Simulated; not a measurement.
Spacing of the highest filled and lowest empty level at the zone centre in eight small model glasses of hand-chosen composition and density, fast-quenched (anions pushed apart in CHGNet runs), each at its PBE geometry, by PBE and by r2SCAN (plane waves, PAW). The cells are the first eight to finish that balance their formal charges, show no moments and no lower geometry on charging where those were tested, and have a gap at both levels; defect levels can set the spacings.

```json
[
 {"cell": "Al40O60", "quench by": "CHGNet", "pressure (GPa)": "0.0", "levels at the gap": "localised at the filled edge", "PBE (eV)": "3.23", "experiment, tabulated (eV)": "-"},
 {"cell": "Al48O72", "quench by": "CHGNet", "pressure (GPa)": "0.0", "levels at the gap": "localised at the filled edge", "PBE (eV)": "3.68", "experiment, tabulated (eV)": "-"},
 {"cell": "Sr18Ti18O54", "quench by": "CHGNet", "pressure (GPa)": "4.4", "levels at the gap": "localised at the filled edge", "PBE (eV)": "3.12", "experiment, tabulated (eV)": "-"},
 {"cell": "Si30O12N32", "quench by": "CHGNet", "pressure (GPa)": "0.0", "levels at the gap": "localised at the filled edge", "PBE (eV)": "2.41", "experiment, tabulated (eV)": "-"},
 {"cell": "In24Ga12O54", "quench by": "CHGNet", "pressure (GPa)": "0.1", "levels at the gap": "localised at the filled edge", "PBE (eV)": "0.59", "experiment, tabulated (eV)": "-"},
 {"cell": "Si45O18N48", "quench by": "CHGNet", "pressure (GPa)": "0.0", "levels at the gap": "localised at the filled edge", "PBE (eV)": "1.45", "experiment, tabulated (eV)": "-"},
 {"cell": "B24O36", "quench by": "CHGNet", "pressure (GPa)": "1.7", "levels at the gap": "localised at the filled edge", "PBE (eV)": "5.79", "experiment, tabulated (eV)": "-"},
 {"cell": "Ge19Se36O2", "quench by": "CHGNet", "pressure (GPa)": "0.0", "levels at the gap": "localised at the filled edge", "PBE (eV)": "0.78", "experiment, tabulated (eV)": "-"}
]
```

Question: What does r2SCAN give, and how does it move these values against PBE?

Answer: Al40O60 3.88, Al48O72 4.32, Sr18Ti18O54 3.49, Si30O12N32 2.81, In24Ga12O54 1.02, Si45O18N48 1.75, B24O36 6.35, Ge19Se36O2 0.96 eV. It raises them by +0.18 to +0.65 eV, +0.44 eV on average. A straight line through the eight gives r2SCAN = 1.06 × PBE +0.27 eV, with a scatter of 0.11 eV.
